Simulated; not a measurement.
rock salt AgBr, (001) cell, on its own PBE lattice.

```
CELL_PARAMETERS angstrom
      4.12950     0.00000     0.00000
      0.00000     4.12950     0.00000
      0.00000     0.00000     5.84000
ATOMIC_POSITIONS crystal
  Ag 0.00000 0.00000 0.00000
  Br 0.50000 0.50000 0.00000
  Ag 0.50000 0.50000 0.50000
  Br 0.00000 0.00000 0.50000
```

Methods: PBE (plane waves to 420 eV, PAW); PBE with spin-orbit coupling (plane waves to 420 eV, PAW); HSE06 (plane waves to 420 eV, PAW). Geometries and values that name no level are of the first. Values not marked SOC have no spin–orbit coupling; PBE gaps are too small against experiment. Its k-point mesh 8×8×5, Fermi–Dirac width 0.01 eV. HSE06 ran on meshes of its own (5×5×4); its edges and gaps are taken over the mesh and over extra points off it, mostly where PBE has its edges.

All levels ran on one geometry.

| level | mesh | gap (eV) | valence edge over the mean potential (eV) | conduction edge (eV) |
|---|---|---|---|---|
| PBE | 8×8×5 | 0.69 | 2.52 | 3.21 |
| HSE06 | 5×5×4 | ___ | ___ | ___ |
| PBE+SOC | 8×8×5 | 0.60 | 2.61 | 3.21 |

What belongs in the gaps?


- HSE06, gap (eV): 2.04
- HSE06, valence edge over the mean potential (eV): 1.59
- HSE06, conduction edge (eV): 3.64
